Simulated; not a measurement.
## The (113) surface of silicon (in the relaxation 1 C–Si bonds formed; like top atoms buckled by 0.4 Å), 1 pair of surface atoms bonded, C on one of 4 atoms under the surface, H on every dangling bond (bottom of the slab: built like the top, H on every dangling bond, free)

Method: PBE (plane waves to 420 eV, PAW).

Set-up: 44 atoms, 16.3 Å thick at the start with caps and adatoms; mesh 4x5x1; 0.025 eV smearing; dipole correction on; 4 atoms held, the rest relaxed; no symmetry held; no spin, no spin-orbit, no U. In PBE it lies 0.54 eV a 1x1 cell over the lowest computed structure of the same composition (1 pair of surface atoms bonded, C on one of 4 surface atoms, H on every dangling bond).

The gap of the slab on its k-mesh is 0.86 eV and the highest filled level below the top vacuum level is 4.92 eV. The energy released by relaxation is 3.18 eV and the cost is about 27 core-minutes (a rough figure).
